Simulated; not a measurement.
# A computed series for TeO2: pressure series

Consider TeO2 (space group P4_12_12, No. 92; a = 4.837 Å, c = 7.469 Å).

Cell and atoms are relaxed at each pressure.

Computed with PBEsol (PAW, scalar-relativistic without spin-orbit coupling).

| variant | band gap | lattice parameter a |
|---|---|---|
| base | 2.87 eV | 4.837 Å |
| pressure −1 GPa | 2.85 eV | 4.884 Å |
| pressure 0.3 GPa | 2.87 eV | 4.824 Å |
| pressure 0.7 GPa | 2.88 eV | 4.808 Å |
| pressure 1.5 GPa | 2.89 eV | 4.779 Å |

With Te present, leaving out spin-orbit coupling can change the band edges. Load acts through the strain it causes; cell and atoms are relaxed under it. No phonon test of stability was made.
